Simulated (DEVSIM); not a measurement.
System: TaN/Ta2O5/SiO2/n-Si capacitor, at 400 K.

| layer (left to right) | material | thickness (nm) | Nd (cm⁻³) |
|---|---|---|---|
| 1 | Ta2O5 | 13.0 | - |
| 2 | SiO2 | 1.00 | - |
| 3 | Si | 720 | 6.3e17 |

Metal gate on the left, work function 4.4 eV. Fixed charge at the semiconductor interface 0 cm⁻² (in units of +e); no interface traps.

The device is made up for the run: typed textbook-type constants, with dimensions and the other settings drawn at random. Values at 300 K; Nc and Nv go as T^1.5, mobilities as T to minus their exponent, the gap by Varshni's rule with the affinity fixed.

| parameter | Ta2O5 | SiO2 | Si |
|---|---|---|---|
| gap (eV) | 4.4 | 9 | 1.124 |
| affinity (eV) | 3.3 | 0.9 | 4.05 |
| permittivity | 24 | 3.9 | 11.7 |
| Nc (cm⁻³) | - | - | 2.86e19 |
| Nv (cm⁻³) | - | - | 3.1e19 |
| Varshni α (eV/K) | - | - | 0.000473 |
| Varshni β (K) | - | - | 636 |

Model (solved in DEVSIM): 1D Poisson equation in equilibrium, Boltzmann statistics, complete ionisation; no quantum confinement or tunnelling. Metal contacts follow the ideal Schottky-Mott rule: no Fermi-level pinning, no interface dipoles.

The gate work function was swept, all else fixed.

| gate work function (eV) | threshold voltage (band bending 2φF) (V) | flat-band voltage (V) |
|---|---|---|
| 4.1 | -1.27 | -0.10 |
| 4.25 | -1.12 | 0.05 |
| 4.4 | -0.97 | 0.20 |
| 4.55 | -0.82 | 0.35 |
| 4.7 | -0.67 | 0.50 |

From the first row to the last the threshold voltage (band bending 2φF) goes from -1.27 to -0.67. From the first row to the last the flat-band voltage goes from -0.10 to 0.50.
